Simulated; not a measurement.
Habitual settings against a tight run: BiPt (P1, 4 atoms in the cell)

Self-consistent single point.

```
BiPt
1.0
    4.38230     0.00000     0.00000
   -2.19115     3.79518     0.00000
    0.00000     0.00000     5.53421
Bi Pt
2 2
Cartesian
 -0.00490   2.53045   1.39221
  2.20065   1.25474   4.11710
 -0.00773   0.01061   2.78252
  0.00313  -0.00062   0.00950
```

Method: LDA (PW92), PAW files made with PBE (plane waves).

Base settings: basis.ecutwfc = 30.9 Ry; kpoints.mp_grid.grid = 7 7 5; hamiltonian.xc = lda; hamiltonian.pseudopotentials = {kind: paw} (the program's default PAW files); scf.occupations.method = cold; scf.occupations.width = 0.0037 Ry.

Tight run (finer mesh or higher cutoff; not a proven limit): basis.ecutwfc: 30.9 Ry → 43.4 Ry; kpoints.mp_grid.grid: 7 7 5 → 10 10 7; scf.convergence.dr2_threshold: default (1e-07 eV) → 1e-09 eV. It gave Fermi level (on the code's own zero) 15.15 eV; pressure -4.71 GPa; largest force (vector length) 0.234 eV/Å.

Quick runs, as changes from the base:
- A: the base itself
- B: basis.ecutwfc: 30.9 Ry → 15.4 Ry; kpoints.mp_grid.grid: 7 7 5 → 8 8 8; hamiltonian.xc: lda → pbesol; kpoints.mp_grid.shift: default → 0.5 0.5 0.5 [PBEsol]
- C: kpoints.mp_grid.grid: 7 7 5 → 4 4 4
- D: basis.ecutwfc: 30.9 Ry → 18.4 Ry; kpoints.mp_grid.grid: 7 7 5 → 3 3 3; scf.occupations.width: 0.0037 Ry → 0.02 Ry
- E: basis.ecutwfc: 30.9 Ry → 18.4 Ry; kpoints.mp_grid.grid: 7 7 5 → 6 6 6; hamiltonian.xc: lda → pbesol [PBEsol]
- F: basis.ecutwfc: 30.9 Ry → 21.7 Ry; kpoints.mp_grid.grid: 7 7 5 → 4 4 4; scf.occupations.method: cold → gaussian; scf.occupations.width: 0.0037 Ry → 0.0367 Ry

Energies are extrapolated to zero smearing width, which holds to low order in the width alone.

Dashes: energy of B, E, another energy zero.

† marks runs with another functional, U, potentials or spin treatment: their distance from the tight run is not a convergence error alone.

The count of work is k-points × plane waves × bands × iterations; it is no time. 

Pressures in the table are the program's without its Pulay estimate, at a fixed set of plane waves; the tight run's value above holds the estimate.

The starting cell comes from a database of computed structures (which also holds hypothetical and non-ambient phases and stackings), without a prior relaxation at this level. Its atoms were displaced at random from the sites of space group no. 194. Spin polarisation is off. In the base run, with a pressure of about -5 GPa the cell is away from its equilibrium volume at this level.

| run | energy less tight (meV/atom) | pressure less tight (GPa) | largest miss in a force vector (eV/Å) | count of work / tight |
|---|---|---|---|---|
| A | 2.5 | -0.07 | 0.046 | 0.19 |
| B† | – | -173.37 | 0.187 | 0.13 |
| C | 14.8 | 0.59 | 0.024 | 0.055 |
| D | 984.2 | -43.97 | 0.045 | 0.0099 |
| E† | – | -41.30 | 0.075 | 0.079 |
| F | 108.9 | -6.76 | 0.012 | 0.032 |

Among the runs at the tight run's level, the energy misses run from 2.5 to 984.2 meV/atom.

Keys are those of the program.
